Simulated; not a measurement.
Relaxation of the outer planes of the (111) surface of rock-salt ZrC in its 1x1 cell (cut with top plane C, bottom plane C), outermost plane spacing 1.36 Å in the ideal cut (one of several cuts of this face), with 1 C a cell over the bulk's ratio.

Computed with PBE (plane waves to 420 eV, PAW).

Slab: 9 atoms, C5Zr4, 10.9 Å thick at the start; k 13x13x1, smearing 0.1 eV, dipole-corrected; all atoms relaxed; start symmetry kept, larger cells not searched; no spin, no spin-orbit, no U.

```csv
plane,atoms,bulk spacing to the next (Å),relaxed spacing (Å),change (%),rumpling (Å)
1,C,1.359,(withheld),(withheld),0.00
2,Zr,1.359,1.402,3.1,0.00
```

**Question.** Some entries are withheld; supply them.

**Answer.** 
- 1, relaxed spacing (Å): 1.124
- 1, change (%): -17.3
